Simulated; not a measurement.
Consider the energy change from cell B to cell A (net 1 C added and 2 F added, other atoms rearranged, in a slab cell with four atoms a plane). Reaction: cell B + C (graphite) + F2 (gas) → cell A. Negative: the products are lower in energy.

Cell A: a slab of Si (diamond, Fd-3m) cut along (100), 38 atoms, square cell of 7.67 Å (58.8 Å²), symmetry P2 within 0.02 Å, 9.9 Å thick under 16 Å of vacuum, in-plane vectors held at the crystal's; planes from bottom to top: H8 | Si4 × 5 | Si2 × 2 | C2F2 | F2; added, foreign or displaced atoms, above the top plane and below the bottom plane: two times CF2Si2 bound through Si to 2 Si at 2.36–2.47 Å; eight times H bound to 1 Si at 1.48 Å; spin state with PBE: run without spin, k-point mesh 3×3×1.
```xyz
38
Lattice="7.6671 0.0000 0.0000 0.0000 7.6671 0.0000 0.0000 0.0000 25.8789" Properties=species:S:1:pos:R:3 pbc="T T T"
Si     0.0605    -0.0710     8.9690
Si    -0.0605     3.9045     8.9690
Si     3.9365    -0.0523     8.9357
Si     3.7306     3.8859     8.9357
Si     1.9997     0.1722    10.2660
Si     1.8610     4.1697    10.2993
Si     5.8060    -0.3362    10.2993
Si     5.6673     3.6614    10.2660
Si     1.9256     2.1358    11.5081
Si     1.9276     5.9807    11.7643
Si     5.7414     1.6977    11.5081
Si     5.7395     5.5199    11.7643
Si     0.0000     1.9168    12.7990
Si     0.0000     5.7503    13.1126
Si     3.8335     1.9168    12.8540
Si     3.8335     5.7503    13.1555
Si    -0.1228     0.1199    14.2974
Si     0.1228     3.7136    14.2974
Si     4.0208     0.1227    14.3573
Si     3.6463     3.7109    14.3573
Si     1.8673     0.8924    15.2973
Si     1.8780     3.2175    15.8434
Si     5.7891     0.6161    15.8434
Si     5.7998     2.9412    15.2973
H     -0.2929     1.1295     8.1735
H      0.3622     6.5739     7.9373
H     -0.3622     4.9267     7.9373
H      0.2929     2.7041     8.1735
H      4.3225     1.1811     8.2079
H      3.6778     6.6284     7.8567
H      3.9893     4.8722     7.8567
H      3.3445     2.6525     8.2079
C      2.3120    -0.0987    16.7932
F      2.0256     6.2953    16.9916
F      3.1170     0.3107    17.7504
C      5.3551     3.9322    16.7932
F      5.6415     5.2053    16.9916
F      4.5501     3.5229    17.7504
```

Cell B: a slab of Si (diamond, Fd-3m) cut along (100), 35 atoms, square cell of 7.67 Å (58.8 Å²), symmetry P1 within 0.02 Å, 10.2 Å thick under 15 Å of vacuum, in-plane vectors held at the crystal's; planes from bottom to top: H4 | Si4H4 | Si4 × 5 | CF | F, its two faces unlike (dipole correction applied); added, foreign or displaced atoms, above the top plane and below the bottom plane and within the planes: CF2Si2 bound through Si to 2 Si at 2.36–2.47 Å; Si2 bound through Si to 2 Si at 2.33 Å; six times H bound to 1 Si at 1.50 Å; two times H bound to 1 Si at 1.51 Å; spin state with PBE: run without spin, k-point mesh 3×3×1.
```
CF2H8Si24
1.0
    7.66708     0.00000     0.00000
    0.00000     7.66708     0.00000
    0.00000     0.00000    25.42370
Si H C F
24 8 1 2
Direct
  0.00200   0.98170   0.34943
  0.00192   0.49148   0.35015
  0.50398   0.98222   0.34952
  0.50263   0.49113   0.35123
  0.25283   0.03168   0.39911
  0.25108   0.54740   0.39977
  0.75312   0.02594   0.40082
  0.75369   0.54047   0.40099
  0.25580   0.28847   0.44801
  0.25091   0.79024   0.45706
  0.75662   0.28218   0.45001
  0.75166   0.78232   0.45820
  0.00918   0.28232   0.50114
  0.00262   0.77954   0.51271
  0.50429   0.27792   0.50046
  0.49936   0.77572   0.51207
  0.98245   0.04602   0.55962
  0.01977   0.51652   0.56155
  0.50954   0.04202   0.55859
  0.48074   0.51305   0.56128
  0.25581   0.15174   0.59980
  0.24918   0.45580   0.62238
  0.74598   0.11485   0.61473
  0.75011   0.40562   0.58811
  0.99741   0.06151   0.29574
  0.00518   0.78852   0.33989
  0.99849   0.55041   0.29404
  0.00358   0.29516   0.34771
  0.50799   0.06308   0.29597
  0.50293   0.78903   0.33976
  0.50733   0.54754   0.29488
  0.49992   0.29461   0.34940
  0.20381   0.01977   0.65858
  0.09620   0.06829   0.69609
  0.25189   0.85716   0.66697
```

Reference: C (graphite, P6₃/mmc), 4 atoms in the cell, k-point mesh 18×18×6 on the run's own vectors. Conventional cell: a = b = 2.465 Å, c = 6.742 Å, α = β = 90.00°, γ = 120.00°.

Reference: an isolated F2 molecule (singlet) in a box of 11 × 11 × 13 Å.

Computed with an electronic-structure code (plane waves, PAW), the program's default PAW set, cutoff 420 eV, 500 eV for r2SCAN. The structures are at rest with PBE+D3(BJ), within the held lattices; other levels are single points on them. HSE06 runs on coarser k-point meshes, mended by the PBE difference between the two meshes. Some cells are metallic or hold partly filled levels, where a hybrid on a coarse mesh is less sure. Neutral cells; Fermi-Dirac smearing of at most 0.05 eV in the solids, energies taken to zero width. The lattices are those relaxed with PBE+D3(BJ), so at other levels the solids can be strained, which adds to the spread. Larger cells are relaxed from a start prepared with the learned potential CHGNet, on a coarser mesh till forces fall under 0.03 eV/Å, which some starts already meet. A dispersion term (D3(BJ), or D4 for r2SCAN) was computed beside these levels and is taken off wherever the name lacks it. The PAW files were made for PBE and serve at the other functionals too. Space groups of crystals are read within 0.01 Å. Static lattices, no vibrational contributions. Cells are local rest points, mostly with their start's symmetry. No correction for cell size. Cell A has symmetry P2 within 0.02 Å and got no random move, so less symmetric positions, which may lie lower, weren't tried.

Q: Give the value at the level r2SCAN.

A: -3.19 eV, for cell B + C (graphite) + F2 (gas) → cell A.

Q: How does the value move with the functional?

A: 
| Level | value (eV) | less r2SCAN |
|---|---|---|
| PBE | -2.97 | 0.22 |
| PBE+D3(BJ) | -2.99 | 0.20 |
| r2SCAN+D4 | -3.21 | -0.02 |
| HSE06 | -3.03 | 0.16 |

The levels shown span 0.24 eV, from r2SCAN+D4 (-3.21) to PBE (-2.97).

The program is a quantum-chemistry and plane-wave code.
